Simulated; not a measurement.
Base system: PtS (space group P4_2/mmc, No. 131; a = 3.475 Å, c = 6.067 Å). Axes: x, y, z lie along a, b, c of the conventional cell.

Levels (PAW): PBEsol (420 eV, no SOC); HSE06 (420 eV, no spin-orbit coupling).

Its gap is 0.52 eV with PBEsol and 1.85 eV with HSE06.

One thing is altered: strain tensor (xx, yy, zz, yz, xz, xy) = (−1.24, −0.77, −0.18, +0.51, −0.17, −0.37) %; the atoms relax in the strained cell.

With PBEsol the gap becomes 0.58 eV.

**Question.** If the HSE06 correction stayed the same, what would the HSE06 gap be, and what does the HSE06 run give?

**Answer.** A rigid correction of +1.33 eV gives 1.91 eV. The HSE06 run gives 1.87 eV, so the correction itself changes by -0.04 eV.

Single points use the geometry relaxed with PBEsol. HSE06 gaps are upper bounds (no full band path). Spin-orbit coupling, missing from the scalar runs, can matter with Pt. Whether these cells are dynamically stable was not tested.
